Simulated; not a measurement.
We consider NiAs-type NiAs, described by BLYP (plane waves, PAW).

The run printed, among other lines:

```
Relaxation: its limit of steps is 80 (relax.max_steps)
Crystal: 4 atoms, lattice volume = 64.602 Å³
Basis set: ecut = 520 eV, 1693 PW (Γ), exchange–correlation on 60×60×80 points (8 copies of the dense FFT grid, shifted against one another)
Bands: 40, of which v1, the nominal top of the filled ones, is band 33 counted from 1 (32 counted from 0)
Symmetry: 24 space group operations
Space group: P63/mmc (ITA 194), of the structure as read, at distance tolerance 4.0e-5 Å
k-points: 259 of 3888
Functional: x = b88, c = lyp
SCF iter   1: F=—  HF=-21430.825966 eV  |F-HF|=—  |Δ(HF+E_count)|=         —  Δρ=2.41e-2  dr2=3.01e-1
SCF iter   2: F=—  HF=-21430.822656 eV  |F-HF|=—  |Δ(HF+E_count)|=   3.31e-3  Δρ=2.83e-2  dr2=2.93e-1
  ...
SCF 1 converged in 8 iterations: F = -21430.783620 eV  dr2 = 1.95e-9
Crystal: 4 atoms, lattice volume = 64.602 Å³
Initial density: handed on by an earlier stage of this run
SCF iter   4: F=—  HF=-21430.783620 eV  |F-HF|=—  |Δ(HF+E_count)|=  9.46e-11  Δρ=4.54e-7  dr2=7.46e-11
SCF iter   5: F=-21430.783620 eV  HF=-21430.783620 eV  |F-HF|=3.64e-12  |Δ(HF+E_count)|=  1.46e-11  Δρ=7.53e-8  dr2=1.36e-12
SCF 2 converged in 5 iterations: F = -21430.783620 eV  dr2 = 1.36e-12
SCF converged after 5 iterations
Free energy (F): -21430.783620 eV
Internal energy: -21430.762395 eV  (E = F + TS)
E sigma→0 (E₀):  -21430.773007 eV
Fermi energy:    13.420530 eV
--- Forces (eV/Å), atoms counted from 1 ---
  atom   1  Ni    -0.00000000     0.00000000     0.00000000
  atom   2  Ni     0.00000000     0.00000000    -0.00000000
  atom   3  As    -0.00000000    -0.00000000    -0.00000000
  atom   4  As     0.00000000     0.00000000     0.00000000
--- Stress (GPa, compression-positive) ---
       -3.875186      -0.000000       0.000000
        0.000000      -3.875186      -0.000000
        0.000000      -0.000000      -3.900736
  P = ⅓ Tr σ = -3.8837 GPa (-38.837 kbar)
```

**Question.** Write an input file that could have produced this run (the log leaves some choices open).

**Answer.** One answer among several that fit: 
Input:
```yaml
crystal:
  lattice:
    - [1.8840646157, -3.2632956392, 0.0]
    - [1.8840646157, 3.2632956392, 0.0]
    - [0.0, 0.0, 5.2536883877]
  atoms:
    - { symbol: Ni, position: [0.0, 0.0, 0.5] }
    - { symbol: Ni, position: [0.0, 0.0, 0.0] }
    - { symbol: As, position: [0.3333333333, 0.6666666667, 0.25] }
    - { symbol: As, position: [0.6666666667, 0.3333333333, 0.75] }
basis:
  ecutwfc: 520
  ecutrho_ratio: 4
  xc_grid: 2
kpoints:
  mp_grid: { grid: [18, 18, 12] }
hamiltonian:
  xc: blyp
  dispersion: none
  pseudopotentials: { kind: paw }
scf:
  occupations: { method: fermi_dirac, width: 0.05 }
output:
  forces: true
  stress: true
  eigenvalues: true
relax:
  f_tol: 0.004
  escape_saddle: false
  max_steps: 80
  cell: { stress_tol: 0.02, fix: [volume] }
```

The cell is one volume of an energy–volume scan, off the minimum.

The PAW data were made under PBE.

Note: the cell is over a tenth larger than the published one: the level's own overestimate first of all, though another phase or state, or a fault of the published cell, is possible.
